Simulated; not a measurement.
Base system: Al in the fcc (Cu type) structure (space group Fm-3m, No. 225).

```yaml
crystal:
  lattice:
    - [0.00000, 2.00717, 2.00717]
    - [2.00717, 0.00000, 2.00717]
    - [2.00717, 2.00717, 0.00000]
  atoms:
    - { symbol: Al, position: [0.00000, 0.00000, 0.00000] }
```

The values are results of PBEsol (plane waves to 420 eV, PAW, no SOC), not measurements.

Before the change:

| Property | Result |
|---|---|
| Magnetic state | not spin-polarised |
| Largest site moment | 0.00 μB |
| Lattice parameter a | 4.014 Å |

One thing is altered: Co takes the place of Al on all its sites; the structure is relaxed again.

Tabulated Pauling electronegativity and covalent radius: Al 1.61, 1.21 Å; Co 1.88, 1.26 Å.

Task: What does the calculation give for the magnetic state, largest site moment and lattice parameter a after the change?

Result: The magnetic state becomes ferromagnetic (base: not spin-polarised); the largest site moment goes from zero to 1.66 μB; the lattice parameter a drops by 0.5475 Å to 3.467 Å.

Other magnetic orders, which the real material may have, were not ruled out. No phonon test of stability was made. This is not the structure that Co has at room temperature and ambient pressure.

The program is a quantum-chemistry and plane-wave code.
